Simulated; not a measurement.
Starting geometry of a relaxation of a model of amorphous Ti₄₀O₇₈, as a relaxation without the moments of this run left it. It is a model cell: composition and starting density were chosen by hand, and all elements were melted together. Formal charges leave 4 electrons over.

```
Ti20O39
1.0
   11.22266     0.16779     0.37555
    0.16779    11.49726    -0.06782
    0.37555    -0.06782    11.29374
Ti O
40 78
Cartesian
  5.23449   4.27817   6.21450
  9.41692   6.16081   4.77737
  2.32720   4.41881   2.43369
 10.10961   9.23401   5.17262
 10.52311   4.99220   8.92650
  5.20922   8.47755  11.19468
  8.66628   0.55562  10.74690
  3.30160   8.89043   8.34132
  2.07503   3.89960   8.17618
  7.83046   6.04305   7.83147
  2.62372   0.09134   7.23788
  7.66839  11.20209   4.81980
  0.19083   0.05145   0.44588
  8.30330   1.73253   2.21095
  0.52621   7.28977   7.21087
 10.43417   3.96089   2.83336
  7.21455   0.69786   7.94444
 10.00609   7.42063   1.86996
  2.70590   2.18255   4.82901
  1.38295   5.17217   5.23605
  1.76016   9.71895   2.89197
  6.19410   2.57597  10.09453
  8.70717   3.37974   6.09359
  7.03027   8.01702   4.52984
  3.56629   0.30563   1.43174
  3.60226   7.11502   4.83440
  2.56446   1.49465   9.87094
 11.04542   1.42949   8.54824
  4.35898   5.81297   8.78879
  4.63531   5.45300   0.47833
  1.73317   8.35457  11.10142
  5.07621   2.90428   3.00159
  7.93785  10.07179   1.51451
  6.82485   7.15368   1.70096
  4.21051  10.22981   4.85243
  7.70161   9.23782   9.46183
  5.18404  11.22853   9.55420
  1.36578   4.88440  10.85284
  8.63270   4.61138  11.35054
 10.66080   1.18181   4.88685
  7.03874   8.91999   2.75967
  6.76527   8.74809   0.26321
  4.55750   4.44962   2.19209
  0.80854   4.14579   3.76286
  7.29967   0.47833   1.10360
  9.37022   7.86724   3.91595
  1.18931   1.19067   4.42017
  5.88406  10.96305   4.58483
  0.43188   8.94142   3.81463
  7.99853  10.40129   8.14303
  5.47148   0.13784   7.87274
  9.70182   1.03582   0.74041
  4.81674   5.74491   5.32495
  2.69220   1.87867   8.01768
  6.96798   3.79190   5.91729
  3.33749  10.95437   8.97874
  9.21062   4.67497   7.28928
  6.72338   2.55665   8.41166
  0.70567   0.84428   9.76043
  1.99433   0.81167   0.45216
  8.31158  11.42485   3.11524
  2.05544   8.67785   1.45384
  3.35664  11.01039   2.96544
  7.92507   7.63333   8.71033
 10.57192   6.85259   8.81880
  6.91969   2.58611   3.00738
  9.26034   4.26652   4.57470
  5.30287   8.33869   5.00571
  4.47274  10.48422   0.29374
  4.81855   1.53537   1.77215
  8.04496   9.45776   5.35081
 10.13487   2.14327   6.34720
  3.38195   8.53424  10.27857
 10.70449   4.78195  10.82928
  0.26526   6.93262   0.27352
  0.63417  11.05598   2.09786
  0.72530   3.92496   1.31328
  2.20869   6.93856   5.96183
  3.96101   4.25780   7.66915
  2.69598   5.35390   0.78766
  8.93097  10.25215  10.69617
  9.27398   1.12319   8.98653
  7.04053   6.50795   3.39426
  2.58164   5.57429   9.46135
  6.15649   5.48222   7.85207
  6.80733   0.58044  10.02356
  4.47539   1.48429  10.27565
 10.69685   8.74442   6.79425
  9.06992   3.64898   1.63087
  2.10393   3.23852  10.12652
  1.57984   8.36412   8.33215
  0.94650   5.24508   7.26418
  7.65512   1.07506   6.16889
  3.41847   0.57631   5.55942
  3.10622   8.83061   4.05520
  5.17389   4.14265  10.40567
  5.14023   6.70049  10.33013
  4.15042   7.35454   7.86456
  6.61695   5.42176   0.75101
  9.51688   9.23485   1.66488
  0.78408   9.84647  10.85448
  8.56084   5.12662   9.57779
  9.91332   2.05367   3.40939
 10.00501  11.07632   5.13968
  3.54256   9.81503   6.63408
  2.91729   2.71367   3.01582
  7.79900   2.88311  11.04238
  0.82735   0.08475   7.08473
  5.78367   9.35835   9.44143
 10.96864   6.33488   5.67871
 11.38761   3.21989   8.54414
 10.20924   5.83627   2.92965
  2.63427   5.81179   3.76228
  2.11113   3.52727   5.94536
  4.93135   7.32533   1.42148
  4.63233   2.97210   4.87528
  8.00811   6.74493   5.93582
  8.64456   6.71645   0.96846
```

These are PBE, scalar-relativistic without spin-orbit coupling (plane waves to 420 eV, PAW) values and carry that method's errors. Sampling: the zone centre alone; Fermi-Dirac width 0.01 eV; collinear spin, started from moments on atoms (at the end a net moment of 0.0 μB, with unpaired spins of both signs, a broken-symmetry state; no other order was tried). One k-point is coarse where levels lie close to the Fermi energy, as here: forces can move by some tenths of an eV/Å on a denser mesh. The cell may change its volume and shape.

Neighbours within Ti-Ti 3.12 Å, Ti-O 2.60 Å, O-O 1.58 Å count as bonded. Two cations that share two anions don't count as bonded, nor two that share one unless they lie closer than Ti-Ti 3.04 Å.

What does the relaxation do?

The energy falls by 0 meV/atom in 14 steps, and the largest force component goes from 0.17 to 0.029 eV/Å. The run converged. The volume changes by +0.1 %, to 1456.5 Å³ (the energy change holds a step of up to some meV/atom where a fresh plane-wave basis is taken at the new cell). Stress components of up to 0.0 GPa stay. Mean coordination at one set of cut-offs (metal atoms count anions alone where O, N, F or Cl are present): Ti 5.45 to 5.45, O 2.79 to 2.79.

How do the atoms move (Å, apart from the cell's own change and a common shift)?


| atom | dx | dy | dz |
|---|---|---|---|
| Ti7 | -0.05 | 0.11 | 0.09 |
| O45 | -0.06 | -0.07 | 0.05 |
| Ti33 | 0.00 | -0.03 | -0.08 |
| Ti14 | 0.00 | -0.06 | 0.03 |
| O81 | -0.05 | 0.03 | 0.03 |
| O52 | 0.02 | -0.02 | 0.06 |
| O49 | -0.01 | -0.04 | -0.03 |
| O89 | 0.01 | 0.04 | -0.02 |
| O103 | 0.04 | 0.03 | 0.01 |
| O107 | 0.01 | -0.04 | -0.02 |
| O109 | 0.03 | 0.02 | 0.02 |
| O41 | 0.00 | -0.03 | -0.02 |
| O83 | -0.04 | -0.02 | 0.00 |
| Ti36 | 0.03 | 0.02 | 0.01 |
| O62 | 0.03 | -0.02 | -0.01 |
| O61 | 0.03 | 0.00 | 0.03 |
| O66 | -0.01 | 0.03 | -0.01 |
| Ti17 | 0.03 | -0.01 | 0.01 |
| O42 | 0.00 | -0.04 | -0.01 |
| Ti27 | -0.01 | 0.02 | 0.03 |
| O76 | 0.02 | -0.02 | 0.01 |
| Ti21 | 0.00 | -0.03 | 0.00 |
| Ti28 | -0.01 | 0.00 | 0.03 |
| Ti24 | 0.00 | 0.00 | -0.03 |
| O110 | 0.02 | 0.02 | 0.01 |
| O43 | -0.02 | -0.01 | -0.03 |
| O69 | -0.01 | -0.02 | 0.02 |
| O46 | -0.03 | -0.01 | 0.00 |
| Ti8 | -0.02 | 0.00 | -0.02 |
| O86 | -0.03 | 0.01 | 0.00 |
| O59 | 0.01 | 0.00 | 0.03 |
| O50 | 0.03 | 0.00 | 0.00 |
| O112 | 0.02 | 0.01 | 0.02 |
| O63 | -0.01 | -0.02 | 0.02 |
| O104 | 0.03 | 0.00 | 0.00 |
| Ti32 | 0.02 | 0.00 | -0.01 |
| Ti15 | -0.02 | 0.00 | -0.02 |
| O105 | -0.01 | 0.02 | -0.01 |
| O70 | -0.01 | -0.02 | 0.01 |
| Ti16 | -0.02 | 0.00 | -0.02 |
| Ti35 | -0.01 | 0.02 | -0.02 |
| O74 | 0.01 | 0.02 | -0.01 |
| O100 | 0.02 | -0.01 | 0.00 |
| O108 | 0.00 | 0.01 | 0.02 |
| Ti2 | 0.02 | 0.00 | 0.02 |
| O91 | -0.01 | 0.00 | -0.02 |
| O51 | 0.02 | -0.01 | -0.01 |
| Ti37 | 0.01 | 0.00 | -0.02 |
| O73 | 0.01 | 0.00 | -0.02 |
| O98 | 0.00 | 0.02 | -0.01 |
| Ti34 | -0.01 | -0.02 | 0.00 |
| O82 | 0.00 | 0.01 | 0.02 |
| O48 | -0.01 | -0.01 | -0.02 |
| Ti13 | 0.00 | -0.02 | 0.01 |
| O118 | 0.00 | -0.01 | 0.02 |
| O47 | 0.00 | 0.00 | 0.02 |
| O78 | 0.02 | -0.01 | 0.00 |
| Ti29 | 0.00 | 0.02 | -0.01 |
| O99 | -0.01 | -0.01 | -0.01 |
| Ti25 | -0.01 | -0.01 | 0.01 |
| Ti38 | -0.01 | 0.02 | 0.00 |
| Ti30 | -0.01 | -0.01 | -0.01 |
| O44 | 0.01 | 0.02 | 0.01 |
| O113 | 0.02 | 0.00 | 0.00 |
| O93 | 0.00 | -0.02 | 0.00 |
| O101 | 0.01 | -0.01 | -0.01 |
| O54 | 0.00 | 0.00 | 0.02 |
| Ti22 | -0.01 | 0.00 | -0.02 |
| O95 | -0.01 | -0.01 | 0.01 |
| O77 | 0.00 | 0.02 | 0.00 |
| Ti11 | 0.00 | 0.02 | 0.00 |
| O65 | -0.01 | 0.00 | -0.02 |
| Ti10 | 0.00 | 0.02 | 0.00 |
| O90 | 0.00 | 0.02 | 0.01 |
| O106 | -0.02 | 0.00 | -0.01 |
| Ti19 | 0.00 | 0.01 | -0.01 |
| O80 | 0.00 | 0.02 | -0.01 |
| O116 | 0.00 | 0.01 | -0.01 |
| O55 | 0.00 | -0.02 | 0.01 |
| O64 | 0.01 | 0.01 | 0.01 |
| O96 | -0.01 | 0.00 | -0.01 |
| O94 | 0.00 | 0.02 | 0.00 |
| O68 | 0.00 | 0.00 | -0.02 |
| O56 | 0.00 | -0.01 | -0.01 |
| O87 | -0.01 | 0.00 | -0.01 |
| O88 | -0.01 | 0.01 | -0.01 |
| O67 | 0.00 | 0.01 | 0.00 |
| O57 | 0.00 | 0.01 | -0.01 |
| O115 | -0.01 | 0.00 | -0.01 |
| O72 | -0.01 | 0.00 | 0.00 |
| Ti31 | 0.01 | -0.01 | 0.00 |
| O85 | 0.00 | 0.01 | 0.00 |
| O58 | 0.01 | 0.00 | -0.01 |
| O84 | 0.00 | 0.01 | 0.00 |
| Ti26 | 0.01 | -0.01 | 0.00 |
| O60 | 0.00 | 0.00 | 0.01 |
| O79 | 0.00 | 0.01 | -0.01 |
| Ti4 | -0.01 | 0.00 | -0.01 |
| O53 | 0.01 | 0.00 | 0.00 |
| O111 | 0.00 | 0.00 | 0.01 |
| O97 | -0.01 | 0.00 | -0.01 |
| Ti1 | 0.00 | 0.00 | -0.01 |
| O102 | 0.01 | -0.01 | 0.00 |
| Ti23 | 0.00 | 0.01 | 0.00 |
| Ti40 | 0.00 | 0.01 | 0.00 |
| Ti3 | 0.00 | 0.00 | -0.01 |
| Ti20 | 0.01 | 0.00 | 0.00 |
| Ti12 | -0.01 | -0.01 | 0.00 |
| O114 | 0.01 | 0.00 | 0.00 |
| Ti39 | -0.01 | 0.00 | 0.01 |
| Ti18 | 0.00 | 0.00 | 0.01 |
| Ti5 | 0.00 | 0.00 | -0.01 |
| O117 | 0.01 | 0.00 | 0.00 |
| O71 | -0.01 | 0.00 | 0.00 |
| Ti6 | 0.00 | 0.00 | 0.00 |
| O75 | 0.01 | 0.00 | 0.00 |
| O92 | 0.00 | -0.01 | 0.00 |
| Ti9 | 0.00 | 0.00 | 0.00 |
